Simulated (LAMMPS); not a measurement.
Quenches at 1e+13 K/s across the composition of CdSe (zinc blende) with a share x of Cd sites Hg; each row starts from its own melt temperature.

Model: classical MD, pair style sw, file CdTeZnSeHgS0.sw, run in LAMMPS.

| x | density | state |
|---|---|---|
| 0.25 | 5.99 g/cm³ (one sample) | glass |
| 0.5 | 6.68 g/cm³ (one sample) | glass |
| 0.75 | 7.50 g/cm³ (one sample) | glass |

Caution: real mixed crystals of CdSe and HgSe melt over a range of temperatures, not congruently, and lose their more volatile elements when open.
